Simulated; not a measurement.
Consider KI in the rock salt structure (space group Fm-3m, No. 225; a = 7.182 Å). Axes: x, y, z lie along the cube axes.

The values are results of Kohn–Sham DFT with the PBE functional, run with PAW and 420 eV plane waves, no SOC, not measurements.

Base values:

| Property | Value |
|---|---|
| Valence-band top at Γ | 0.00, 0.00, 0.00 eV |
| Electron mass | 0.34 mₑ (at Γ) |
| Valley order | Γ 3.86 eV; X along ⟨100⟩ 5.02 eV |

Perturbation: biaxial strain −3.00 %, plane normal [001], relaxed out of plane (Cartesian); in-plane vectors clamped, the third vector and the atoms free.

Task: Predict the new ratio −ε⊥/ε∥.

Result: The ratio −ε⊥/ε∥ is 0.33.

Task: What happens to the valence-band top at Γ?

Result: The valence-band top at Γ (three highest levels, from the VBM) becomes 0.00, 0.00, -0.01 eV (base: 0.00, 0.00, 0.00 eV).

Task: How does this affect the electron mass?

Result: The electron mass goes from 0.34 mₑ (at Γ) to 0.31 mₑ out of plane, 0.34 mₑ in plane (at Γ).

Task: What happens to the valley order?

Result: The valley order (the lowest conduction-band minima on the path, energy above the VBM, named in the base's zone) changes from Γ 3.86 eV; X along ⟨100⟩ 5.02 eV to Γ 3.97 eV; X along [100] 4.93 eV; X along [001] 4.96 eV.

Spin-orbit coupling, missing from the scalar runs, can matter with I. The levels and masses belong to the bands next to the band gap. Effective masses come from finite differences of ±0.01 Å⁻¹. Stability against distortions was not tested.
